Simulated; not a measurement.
Cell of GaSe on PtSe2 (PtSe2 octahedral (1T); facing atoms over hollows or bridges; layers strained to one cell), with its geometry taken from a PBE+D3(BJ) run:

```xyz
7
Lattice="3.7067 0.0000 0.0000 -1.8534 3.2101 0.0000 0.0000 0.0000 28.5200" Properties=species:S:1:pos:R:3 pbc="T T T"
Se     1.8534     1.0700     9.0496
Pt     0.0000     0.0000    10.3789
Se     0.0000     2.1401    11.6916
Se     1.8534     1.0700    14.6434
Ga     0.0000     2.1401    15.8511
Ga     0.0000     2.1401    18.2927
Se     1.8534     1.0700    19.5027
```

All values below come from PBE+D3(BJ) with spin-orbit coupling (plane waves to 420 eV, PAW).  Its k-point mesh 9×9×1, Fermi–Dirac width 0.01 eV. A dipole correction is on.

Task: Give the plane-averaged electrostatic potential energy of an electron along the normal (the smooth PAW potential), about its mean over the cell, from 5 Å under the lowest atom to 5 Å over the highest.

Result: 
```
z (Å) | V (eV)
    4.159 | ############################## 3.84
    4.308 | ############################## 3.84
    4.456 | ############################## 3.84
    4.605 | ############################## 3.84
    4.902 | ############################## 3.84
    5.050 | ############################## 3.84
    5.199 | ############################## 3.84
    5.348 | ############################## 3.84
    5.496 | ############################## 3.84
    5.645 | ############################## 3.84
    5.793 | ############################## 3.84
    6.090 | ############################## 3.83
    6.239 | ############################## 3.83
    6.387 | ############################## 3.82
    6.536 | ############################## 3.81
    6.684 | ############################## 3.79
    6.833 | ############################## 3.77
    6.981 | ############################## 3.73
    7.279 | ############################## 3.59
    7.427 | ############################# 3.46
    7.576 | ############################# 3.25
    7.724 | ############################# 2.94
    7.873 | ############################ 2.46
    8.021 | ########################## 1.68
    8.170 | ######################## 0.35
    8.467 | ################### -2.65
    8.615 | ################## -3.51
    8.764 | ################# -4.05
    8.913 | ################ -4.45
    9.061 | ################ -4.82
    9.210 | ############### -5.28
    9.358 | ############## -5.93
    9.655 | ######### -8.74
    9.804 | ###### -10.44
    9.952 | #### -11.84
   10.101 | ## -13.09
   10.249 |  -14.04
   10.398 |  -14.33
   10.546 | # -13.90
   10.844 | #### -11.69
   10.992 | ####### -10.21
   11.141 | ########## -8.41
   11.289 | ############ -6.80
   11.438 | ############## -5.80
   11.586 | ############### -5.21
   11.735 | ################ -4.78
   12.032 | ################# -3.96
   12.180 | ################## -3.34
   12.329 | #################### -2.33
   12.478 | ###################### -0.84
   12.626 | ######################### 0.72
   12.775 | ########################### 1.76
   12.923 | ########################### 2.29
   13.220 | ############################ 2.56
   13.369 | ############################ 2.35
   13.517 | ########################### 1.88
   13.666 | ######################### 0.99
   13.814 | ####################### -0.50
   13.963 | #################### -2.11
   14.111 | ################## -3.30
   14.409 | ################ -4.61
   14.557 | ############### -5.08
   14.706 | ############## -5.56
   14.854 | ############# -6.16
   15.003 | ############ -7.01
   15.151 | ########### -7.89
   15.300 | ########## -8.26
   15.597 | ############ -7.16
   15.745 | ############# -6.67
   15.894 | ############# -6.30
   16.043 | ############## -5.81
   16.191 | ############### -5.10
   16.340 | ################# -4.13
   16.488 | ################### -2.88
   16.785 | ####################### -0.28
   16.934 | ######################## 0.40
   17.082 | ######################### 0.58
   17.231 | ######################## 0.34
   17.379 | ####################### -0.42
   17.528 | ##################### -1.67
   17.676 | ################### -3.07
   17.974 | ############### -5.20
   18.122 | ############## -5.87
   18.271 | ############# -6.33
   18.419 | ############# -6.69
   18.568 | ############ -7.20
   18.716 | ########### -7.90
   18.865 | ########## -8.20
   19.162 | ############ -6.83
   19.310 | ############## -6.02
   19.459 | ############### -5.45
   19.608 | ############### -4.98
   19.756 | ################ -4.51
   19.905 | ################# -3.94
   20.053 | ################## -3.13
   20.350 | ####################### -0.21
   20.499 | ########################## 1.23
   20.647 | ########################### 2.11
   20.796 | ############################ 2.64
   20.944 | ############################# 2.99
   21.093 | ############################# 3.21
   21.241 | ############################# 3.35
   21.539 | ############################# 3.50
   21.687 | ############################# 3.53
   21.836 | ############################## 3.56
   21.984 | ############################## 3.58
   22.133 | ############################## 3.59
   22.281 | ############################## 3.59
   22.430 | ############################## 3.60
   22.727 | ############################## 3.60
   22.875 | ############################## 3.60
   23.024 | ############################## 3.60
   23.173 | ############################## 3.60
   23.321 | ############################## 3.60
   23.470 | ############################## 3.60
   23.618 | ############################## 3.60
   23.915 | ############################## 3.61
   24.064 | ############################## 3.61
   24.212 | ############################## 3.61
   24.361 | ############################## 3.61
```
